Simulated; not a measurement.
Results of LDA (plane waves, PAW) for SnSe (Cmcm, No. 63, 4 atoms in the cell; start mp-2168; a measured phase of this formula has another space group).

Run with plane-wave cutoff 500 eV, 10×10×10 k mesh, gaussian smearing 0.02 eV, scalar-relativistic PAW data made under PBE.

Cell (relaxed at this level):

```cif
data_Se4Sn4
_chemical_formula_sum 'Sn4 Se4'
_space_group_name_H-M_alt 'Cmcm'
_space_group_IT_number 63
_space_group_name_Hall '-C 2c 2'
_cell_length_a 4.17666
_cell_length_b 11.40935
_cell_length_c 4.16317
_cell_angle_alpha 90.000
_cell_angle_beta 90.000
_cell_angle_gamma 90.000
loop_
_space_group_symop_operation_xyz
  'x, y, z'
  '-x, -y, -z'
  '-x, -y, z+1/2'
  'x, y, -z+1/2'
  'x, -y, -z'
  '-x, y, z'
  '-x, y, -z+1/2'
  'x, -y, z+1/2'
  'x+1/2, y+1/2, z'
  '-x+1/2, -y+1/2, -z'
  '-x+1/2, -y+1/2, z+1/2'
  'x+1/2, y+1/2, -z+1/2'
  'x+1/2, -y+1/2, -z'
  '-x+1/2, y+1/2, z'
  '-x+1/2, y+1/2, -z+1/2'
  'x+1/2, -y+1/2, z+1/2'
loop_
_atom_site_label
_atom_site_type_symbol
_atom_site_symmetry_multiplicity
_atom_site_Wyckoff_symbol
_atom_site_fract_x
_atom_site_fract_y
_atom_site_fract_z
_atom_site_occupancy
Sn1 Sn 4 c 0.00000 0.12212 0.25000 1
Se1 Se 4 c 0.00000 0.35910 0.25000 1
```
(The calculation used a cell of 4 atoms; values per cell refer to that cell.)

Task: Predict the band gap.

Result: 
- band gap = 0.09 eV (on the SCF k mesh)

Note: the relaxation could not lower the start's symmetry, so the cell can be a saddle point above a distorted one.

Spin–orbit coupling is not included.

It cost roughly 2.4 core-minutes of CPU time.

A start named mp-… is a Materials Project structure, which need not be a measured phase.

The program is a first-principles code.
